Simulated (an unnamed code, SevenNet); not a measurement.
For HfGe2 (model structure, started from the AlB2 type, P6/mmm, No. 191, 3 atoms in the cell), the machine-learned potential SevenNet-0 (trained on PBE and PBE+U data) gives:

```
Property               Value
-------------------  -------
lattice parameter a  4.771 Å
c axis length        2.744 Å
```

Q: What does PBE (unnamed code, plane waves, PAW) give for the same quantities?

A: 
- lattice constant a: 4.760 Å (falls by 0.2 %)
- lattice parameter c: 2.837 Å (goes up by 3.4 %)

Changes are worked out from the printed values.

Unless a cell is named, each level is at its own relaxed cell (SevenNet-0 18.03, PBE 18.55 Å³/atom).

Levels without +SOC leave out spin–orbit coupling, which shifts energies and cells of such heavy elements.

Caveats: the cell moved over 20 % in volume from its start (SevenNet-0 and PBE). The unnamed code's density-functional and Hartree–Fock values are scalar-relativistic unless marked +SOC, with PAW data made under PBE.

A model structure was made by putting elements into a prototype or built by hand; it is no filed structure, need not be a known phase, and can be a saddle point held by its symmetry.
